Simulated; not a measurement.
Base system: La2O3 (space group P-3m1, No. 164; a = 3.940 Å, c = 6.188 Å).

Structures relaxed with PBE (PAW; 420 eV plane waves; no spin-orbit coupling), earlier PAW set.

Base:

Simulated powder pattern, Co Kα, λ = 1.79026 Å (kinematic, ideal powder, no thermal factors, no anomalous dispersion; the 10 strongest lines at most, above 2 %, up to 2θ = 90°):

```
2θ (°)  I/Imax (%)    hkl
------  ----------  -----
30.41           29  (100)
33.63           28  (002)
34.86          100  (011)
45.97           27  (012)
54.04           33  (110)
60.94           27  (103)
65.18           26  (112)
65.94           17  (201)
73.61          6.4  (202)
85.82           11  (023)
```

Modification: Ba takes the place of La on all its sites, then cell and atoms are relaxed.

Question: Predict the new powder pattern.

Answer: 
Simulated powder pattern, Co Kα, λ = 1.79026 Å (kinematic, ideal powder, no thermal factors, no anomalous dispersion; the 10 strongest lines at most, above 2 %, up to 2θ = 90°):

| 2θ (°) | d (Å) | I/Imax (%) | hkl |
|---|---|---|---|
| 27.75 | 3.733 | 30 | (100) |
| 31.92 | 3.256 | 26 | (002) |
| 32.09 | 3.238 | 100 | (011) |
| 42.79 | 2.454 | 29 | (012) |
| 49.08 | 2.155 | 36 | (110) |
| 56.99 | 1.876 | 27 | (103) |
| 59.75 | 1.797 | 27 | (112) |
| 59.86 | 1.794 | 18 | (201) |
| 78.48 | 1.415 | 11 | (023) |
| 80.96 | 1.379 | 16 | (121) |

The indices refer to each structure's own conventional cell; one index is shown for lines that coincide.

Other magnetic orders, which the real material may have, were not ruled out. No phonon test of stability was made. As relaxed here, Ba2O3 is a hypothetical phase, not in the database extracts checked.
